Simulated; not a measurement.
The starting structures come from a database of crystals and need not be the phases stable at ambient conditions.

 Where the default PAW files enter, the runs use the earlier of the program's two default sets.

# Evanescent states of Cd2SeS (P3m1, not sure to be the ambient phase, 4 atoms a cell, 28.0 Å³ an atom, -2 GPa at this level) along the normal of (001)

Method: r2SCAN (plane waves, PAW).

The gap is the functional's own. No spin-orbit coupling. Mid-gap values are interpolated on the energy grid.

Energies count from the valence-band top; κ is the least over a 12×12 mesh across the current.

```tsv
E (eV)	κ (1/Å)	where
0.04	0.071	Γ
0.10	0.079	Γ
0.17	0.086	Γ
0.24	0.091	Γ
0.32	0.095	Γ
0.39	0.097	Γ
0.46	0.098	Γ
0.53	0.098	Γ
0.59	0.097	Γ
0.67	0.095	Γ
0.73	0.092	Γ
0.81	0.087	Γ
0.88	0.080	Γ
0.94	0.072	Γ
1.01	0.060	Γ
1.08	0.042	Γ
```

How thick must the barrier be to attenuate the transmission by 10^8 when the electrodes' Fermi level lies at 0.10 eV, and what attenuation does that film give at 0.46 eV?

d = 8 ln 10 / (2 × 0.079) = 116.6 Å. At 0.46 eV it gives 8 × 0.098/0.079 = 9.9 decades.
